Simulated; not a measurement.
The slab is Si(100) surface of dimers buckled in the p(2x2) pattern, one row of 4 dimers, 5 layers, bottom layer H-capped and fixed; cell 7.7 x 15.3 Å; about 6 Å thick over the host's atoms, 24 atoms held; the lower dihydride is canted and the layers over it are shifted sideways by a few tenths of an Å, alike in all states. Calculation: PBE-D3(BJ) (plane waves to 420 eV, PAW). Sampling: 2x1x1 k points. The slab states were run without spin polarisation. Results hold for this slab, coverage and mesh. All energies are electronic energies at 0 K, without vibrations. Each state was relaxed from one prepared geometry.

One SiH4 a cell is brought to Si(100) with buckled dimers. Relaxed result near the molecule:

| atom | x (Å) | y (Å) | z (Å) |
|---|---|---|---|
| Si(30) | 3.841 | 8.311 | 7.250 |
| Si(a0) | 4.314 | 8.099 | 10.365 |
| H(a1) | 3.516 | 6.847 | 10.365 |
| H(a2) | 3.520 | 9.307 | 10.711 |
| H(a3) | 5.547 | 7.974 | 11.199 |
| H(a4) | 4.862 | 8.311 | 8.935 |

Question: What is the adsorption energy against the free SiH4 and the slab before, and how much of it is dispersion?

Answer: -0.43 eV (negative: bound); the D3 term gives -0.25 eV of it. Its closest contacts to the rest of the cell: H(a4)...Si(30) 1.97 Å, Si(a0)...Si(30) 3.16 Å, H(a4)...Si(34) 3.25 Å.
